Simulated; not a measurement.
Consider the following.

End structure of Sc on the 1x1 (100) surface of rock-salt ZrN (cut with top plane N + Zr), one in a 2x1 cell, started at the site 'bridge N-Zr (span 2.3 Å)':

```xyz
17
Lattice="6.4979 0.0000 0.0000 0.0000 3.2489 0.0000 0.0000 0.0000 26.0000" Properties=species:S:1:pos:R:3 pbc="T T T"
N      0.0000     0.0000     9.5176
N      3.2489     0.0000     9.5176
Zr     1.6245     1.6245     9.6661
Zr     4.8734     1.6245     9.6661
N      1.6245     1.6245    11.8106
N      4.8734     1.6245    11.8106
Zr     0.0000     0.0000    11.8821
Zr     3.2489     0.0000    11.8821
N     -0.0006    -0.0044    14.1882
N      3.2423    -0.0044    14.1895
Zr     1.6211     1.6196    14.2068
Zr     4.8698     1.6208    14.1109
N      1.6190     1.6172    16.4777
N      4.8677     1.6177    16.4298
Zr    -0.0605    -0.0064    16.4119
Zr     3.2989    -0.0069    16.4138
Sc     1.6135     1.6160    18.5819
```

Slab: 17 atoms, 7.0 Å thick at the start under the adsorbate (thin: gaps and levels are the slab's own); k 5x10x1, smearing 0.1 eV, dipole-corrected; 8 atoms held, the rest relaxed; no symmetry held; no spin, no spin-orbit, no U, no dispersion correction. At the end it sits atop an N atom (2.10 Å), with four Zr neighbours at about 3.19 Å, counting periodic images. In PBE it is, or lies within 0.03 eV of, the lowest of the starts that converged.

A negative adsorption energy means that the adsorbate is more stable on the surface than in its reference.

### Question
Give the change of the work function at the level PBE.

### Answer
0.48 eV

### Question
Give the adsorption energy against an atom of hcp Sc at the level PBE.

### Answer
0.54 eV

### Question
Predict the change of the step from the bottom to the top vacuum level, against the clean slab from PBE.

### Answer
0.43 eV

### Question
Estimate the work function of the top face that PBE returns for this input.

### Answer
2.68 eV
